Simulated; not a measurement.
The reference is CdTe in the zinc blende structure (space group F-43m, No. 216; a = 6.6180 Å). Axes: x, y, z lie along the cube axes.

Computed with PBE (PAW; 420 eV plane waves; spin-orbit coupling left out).

Base values:

Pressure: 0.00 GPa
Valley order: Γ 0.59 eV; L along ⟨111⟩ 1.76 eV

Modification: biaxial strain −3.48 %, plane normal [111], relaxed out of plane (Cartesian); in-plane vectors clamped, the third vector and the atoms free.

Problem. What happens to the pressure?

Solution. The pressure (mean of the normal stresses, compression positive) goes from zero to 1.63 GPa.

Problem. Estimate the effect on the valley order.

Solution. The valley order (the lowest conduction-band minima on the path, energy above the VBM, named in the base's zone) becomes Γ 0.55 eV; L along [1-11] 1.53 eV (base: Γ 0.59 eV; L along ⟨111⟩ 1.76 eV).

Problem. What happens to the energy relative to the base?

Solution. The energy goes up by 19 meV/atom.

With Te present, leaving out spin-orbit coupling can change the band edges. The levels and masses belong to the bands next to the band gap. Whether these cells are dynamically stable was not tested.
